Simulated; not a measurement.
TaSe2 (P6₃/mmc, No. 194; undistorted form, which takes a superstructure on cooling): properties by level of theory

| level (code) | equilibrium lattice constant a (Å) | c axis length (Å) |
|---|---|---|
| LDA | 3.393 | 12.220 |
| PBE-D3(BJ) | (withheld) | (withheld) |
| PBE-D4 | (withheld) | 12.585 |

### Question
What belongs in the gaps?

### Answer

- PBE-D3(BJ), equilibrium lattice constant a (Å): 3.425
- PBE-D3(BJ), c axis length (Å): 12.366
- PBE-D4, equilibrium lattice constant a (Å): 3.435

The program's density-functional and Hartree–Fock values are scalar-relativistic unless marked +SOC, with PAW data made under PBE.

The computed numbers hold no vibrational or temperature effects.
